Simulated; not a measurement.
Here is the system:

```yaml
crystal:
  lattice:
    - [4.47490, 0.00000, 0.00000]
    - [2.23745, 3.87538, 0.00000]
    - [2.23745, -1.29179, 3.71321]
  atoms:
    - { symbol: K, position: [0.00000, 0.00000, 0.00000] }
    - { symbol: Cl, position: [0.00000, 0.50000, 0.50000] }
```

No spin polarisation.

All numbers come from DFT with PBE, PAW potentials and a 420 eV plane-wave cutoff, no SOC. Γ-centred 9×9×9 mesh, Fermi–Dirac width 0.05 eV.

Problem. Predict the electron mass and pressure.

Solution. The electron mass comes out as 0.45 mₑ (at Γ) and the pressure (mean of the normal stresses, compression positive) comes out as 0.15 GPa.

The levels and masses belong to the bands next to the band gap. The cells carry an imposed strain or load. Effective masses come from finite differences of ±0.01 Å⁻¹. No phonon test of stability was made. The cell was made from KCl in the rock salt structure (space group Fm-3m, No. 225) by this change: biaxial strain −0.83 %, plane normal [111], relaxed out of plane.
